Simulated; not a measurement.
The reference is Ba in the bcc (W type) structure (space group Im-3m, No. 229; a = 5.0241 Å; relaxed with 0.1 eV smearing). Axes: x, y, z lie along the cube axes.

The values are results of PBE (PAW; 420 eV plane waves; spin-orbit coupling left out), not measurements.

For the base:

The shortest interatomic distance comes out as 4.351 Å.

Now apply this change: a pure shear with ε_xy = ε_yx = 0.0114, atoms relaxed at fixed cell.

Question: Estimate the effect on the shortest interatomic distance, energy relative to the base and stress.

Answer: The shortest interatomic distance drops by 0.033 Å (4.351 Å → 4.318 Å); the energy increases by 1.0 meV/atom; the stress (xx, yy, zz, yz, xz, xy; compression positive) comes out as (0.0, 0.0, 0.0, 0.0, 0.0, -0.2) GPa.

The cells carry an imposed strain or load. No phonon test of stability was made.
